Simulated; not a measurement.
Lowest of 25 computed structures of the (113) face of silicon against the chemical potentials of H and Cl, with its surface energy in J/m². Each slab's bottom is built like the top and closed by H; its share is half the symmetric H-closed slab's excess energy. Atoms count from the bulk crystal, ½ H2 and ½ Cl2 at 0 K; no zero-point or thermal terms; pairings within the small cells named, not the largest reconstructions. Small differences also carry the error of unlike k-meshes. Structures: A: 1 pair of surface atoms bonded, no caps; B: 1 pair of surface atoms bonded, Cl on every dangling bond; C: 1 pair of surface atoms bonded, H on every dangling bond; D: 1 pair of surface atoms bonded, Cl on both atoms of one pair (paired Si at depth 0.0 Å), H elsewhere.

Method: PBE (plane waves to 420 eV, PAW).

| Δμ(H) (eV) | Δμ(Cl) = -2.6 eV | Δμ(Cl) = -2.2 eV | Δμ(Cl) = -1.9 eV | Δμ(Cl) = -1.6 eV | Δμ(Cl) = -1.3 eV |
|---|---|---|---|---|---|
| -1.6 | A 1.29 | B 1.16 | B 0.78 | B 0.39 | B 0.00 |
| -1.3 | A 1.29 | B 1.16 | (withheld) | B 0.39 | B 0.00 |
| -1.0 | (withheld) | B 1.16 | B 0.78 | B 0.39 | B 0.00 |
| -0.7 | C 1.13 | D 1.09 | (withheld) | B 0.39 | B 0.00 |
| -0.4 | C 0.74 | C 0.74 | D 0.70 | (withheld) | B 0.00 |

Q: Some entries are withheld; supply them.

A: 
- -1.3, Δμ(Cl) = -1.9 eV: B 0.78
- -1.0, Δμ(Cl) = -2.6 eV: A 1.29
- -0.7, Δμ(Cl) = -1.9 eV: B 0.78
- -0.4, Δμ(Cl) = -1.6 eV: B 0.39
